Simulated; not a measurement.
Input for GaN(0001), H below, bare-slab alone, frozen as in the stack:

Input:
```yaml
crystal:
  lattice:
    - [6.400874241, 0.0, 0.0]
    - [-3.200437121, 5.543319699, 0.0]
    - [0.0, 0.0, 33.216]
  atoms:
    - { symbol: N, position: [0.166923106, 0.333579332, 0.300964564] }
    - { symbol: N, position: [0.166656226, 0.833076894, 0.300964564] }
    - { symbol: N, position: [0.666666667, 0.333333333, 0.300875275] }
    - { symbol: N, position: [0.666420668, 0.833343774, 0.300964564] }
    - { symbol: Ga, position: [0.333324104, 0.166505405, 0.321465766] }
    - { symbol: Ga, position: [0.333333333, 0.666666667, 0.321709562] }
    - { symbol: Ga, position: [0.833494595, 0.166818699, 0.321465766] }
    - { symbol: Ga, position: [0.833181301, 0.666675896, 0.321465766] }
    - { symbol: N, position: [0.333364425, 0.166200104, 0.378656478] }
    - { symbol: N, position: [0.333333333, 0.666666667, 0.378935365] }
    - { symbol: N, position: [0.833799896, 0.167164321, 0.378656478] }
    - { symbol: N, position: [0.832835679, 0.666635575, 0.378656478] }
    - { symbol: Ga, position: [0.166936416, 0.332606065, 0.400842981] }
    - { symbol: Ga, position: [0.16566965, 0.833063584, 0.400842981] }
    - { symbol: Ga, position: [0.666666667, 0.333333333, 0.40072551] }
    - { symbol: Ga, position: [0.667393935, 0.83433035, 0.400842981] }
    - { symbol: N, position: [0.166987078, 0.332392703, 0.458168472] }
    - { symbol: N, position: [0.165405625, 0.833012922, 0.458168472] }
    - { symbol: N, position: [0.666666667, 0.333333333, 0.458073917] }
    - { symbol: N, position: [0.667607297, 0.834594375, 0.458168472] }
    - { symbol: Ga, position: [0.333898195, 0.16605558, 0.481547304] }
    - { symbol: Ga, position: [0.333333333, 0.666666667, 0.480951391] }
    - { symbol: Ga, position: [0.83394442, 0.167842614, 0.481547304] }
    - { symbol: Ga, position: [0.832157386, 0.666101805, 0.481547304] }
    - { symbol: H, position: [0.167293593, 0.334241298, 0.2700518] }
    - { symbol: H, position: [0.166947705, 0.832706407, 0.2700518] }
    - { symbol: H, position: [0.666666667, 0.333333333, 0.269961024] }
    - { symbol: H, position: [0.665758702, 0.833052295, 0.2700518] }
  symmetry: { detect: true }
basis:
  ecutwfc: 420
  ecutrho_ratio: 4
  xc_grid: 2
kpoints:
  mp_grid: { grid: [6, 6, 1] }
hamiltonian:
  xc: pbe
  dispersion: d3bj
  pseudopotentials: { kind: paw }
scf:
  n_extra_bands: 32
  occupations: { method: fermi_dirac, width: 0.05 }
output:
  forces: true
  eigenvalues: true
efield:
  axis: 3
  dipole_correction: true
```

The numbers are results of PBE+D3(BJ) (plane waves to 420 eV, PAW), not measurements. No spin–orbit coupling. Its k-point mesh 6×6×1, Fermi–Dirac width 0.05 eV. A dipole correction is on.

Question: Write the closing report of this run, without the band table and long remarks, to eight decimals at most.

Answer: 
```
SCF converged after 11 iterations
Free energy (F): -50077.759075 eV
Harris-Foulkes:  -50077.759075 eV  (|F-HF|=1.02e-8)
Internal energy: -50077.705589 eV  (E = F + TS)
E sigma→0 (E₀):  -50077.732332 eV
Entropy (-TS):   -0.053486 eV (-1.910 meV/atom)
Fermi energy:    0.457605 eV
Dipole field:    D = -0.079592 V/Å  (p = -0.518396 e·Å, saw-weighted, corrected)
Work function:   Φ+ = 4.6338 eV   Φ− = 1.9901 eV
Levels:          The Fermi level and band energies are counted from a zero that moves with the ramp; work functions are not
--- Per-component energies (eV) ---
  E_band       = -2604.541970
  E_kinetic    = 3009.268555
  E_local      = -423017.839638  (includes V_loc(G=0)·N_el)
  E_nonlocal   = 5692.456718
  E_hartree    = 209292.329844
  E_xc         = -1573.973549
  E_vxc        = -1644.820223  (∫ρ·V_xc dr)
  E_paw        = -25438.120945  (= ΣΔE_a)
  E_vpaw       = -5238.264262  (= ΣTr[D̂ρ^β])
  E_aug_tail   = -0.004516  (compensation charges beyond the density's cutoff)
  E_efield     = 0.020630  (sawtooth field / dipole correction)
  E_vefield    = 9.994510  (∫n·V_field dr)
  E_ewald      = 181962.785791
  E_disp       = -4.628478  (pairwise vdW)
  E_smearing   = -0.053486  (= −TS)
  E_closure    = 0.000000  (closes the sum)
  Σ components = -50077.759075   (vs F -50077.759075, Δ=0.00e0)
--- Forces (eV/Å), atoms counted from 1 ---
  atom   1  N     -0.00043507    -0.00167562     0.09325131
  atom   2  N     -0.00123359     0.00121459     0.09325131
  atom   3  N      0.00000000    0.00000000     0.09590294
  atom   4  N      0.00166866     0.00046102     0.09325131
  atom   5  Ga    -0.00007823     0.00048078    -0.17772004
  atom   6  Ga    0.00000000     0.00000000    -0.17165340
  atom   7  Ga    -0.00037725    -0.00030814    -0.17772004
  atom   8  Ga     0.00045549    -0.00017264    -0.17772004
  atom   9  N     -0.00776993     0.00024961     0.14462540
  atom  10  N     0.00000000     0.00000000     0.11680437
  atom  11  N      0.00366880    -0.00685376     0.14462540
  atom  12  N      0.00410113     0.00660416     0.14462540
  atom  13  Ga    -0.01596688     0.03340543    -0.42970543
  atom  14  Ga     0.03691339    -0.00287499    -0.42970543
  atom  15  Ga     0.00000000    0.00000000    -0.38161829
  atom  16  Ga    -0.02094651    -0.03053044    -0.42970543
  atom  17  N     -0.00855754     0.04796734     0.48267886
  atom  18  N      0.04581970    -0.01657262     0.48267886
  atom  19  N     0.00000000     0.00000000     0.43250259
  atom  20  N     -0.03726216    -0.03139471     0.48267886
  atom  21  Ga    -0.00493063     0.01363288    -0.09907992
  atom  22  Ga    0.00000000     0.00000000    -0.10788418
  atom  23  Ga    -0.00934110    -0.01108649    -0.09907992
  atom  24  Ga     0.01427173    -0.00254639    -0.09907992
  atom  25  H      0.00019640     0.00090527    -0.00684280
  atom  26  H      0.00068579    -0.00062272    -0.00684280
  atom  27  H      0.00000000    0.00000000    -0.00568229
  atom  28  H     -0.00088218    -0.00028255    -0.00684280
  max |Σ_I F_I| component: 6.10e-6 eV/Å
```

Cost: around 70 core-seconds (rough).
